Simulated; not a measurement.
WTe2 on WTe2 on WTe2 on WTe2 on WTe2 (WTe2 trigonal-prismatic (1H), a metastable form; facing Te atop Te, which symmetry holds and which is mostly a maximum against sliding), space group P-6m2.

```
CELL_PARAMETERS angstrom
      3.51016     0.00000     0.00000
     -1.75508     3.03989     0.00000
      0.00000     0.00000    48.50000
ATOMIC_POSITIONS crystal
  Te 0.66667 0.33333 0.14780
  W  0.33333 0.66667 0.18539
  Te 0.66667 0.33333 0.22299
  Te 0.66667 0.33333 0.30513
  W  0.33333 0.66667 0.34272
  Te 0.66667 0.33333 0.38030
  Te 0.66667 0.33333 0.46243
  W  0.33333 0.66667 0.50002
  Te 0.66667 0.33333 0.53761
  Te 0.66667 0.33333 0.61967
  W  0.33333 0.66667 0.65726
  Te 0.66667 0.33333 0.69484
  Te 0.66667 0.33333 0.77703
  W  0.33333 0.66667 0.81462
  Te 0.66667 0.33333 0.85221
```

Method: PBE+D3(BJ) (plane waves to 420 eV, PAW). No spin–orbit coupling; with elements this heavy it can move edges by tenths of an eV. Its k-point mesh 9×9×1, Fermi–Dirac width 0.01 eV. A dipole correction is on.

Question: List the levels next to the gap at Γ of this cell's own (folded) zone, from the top of the valence band (the table ends after a fixed count of bands, which can cut a degenerate set).

Answer: 
```
band  E − E_v (eV)
----  ------------
v4          -0.703
v3          -0.499
v2          -0.360
v1          -0.282
c1           3.064
c2           3.064
c3           3.085
c4           3.085
```
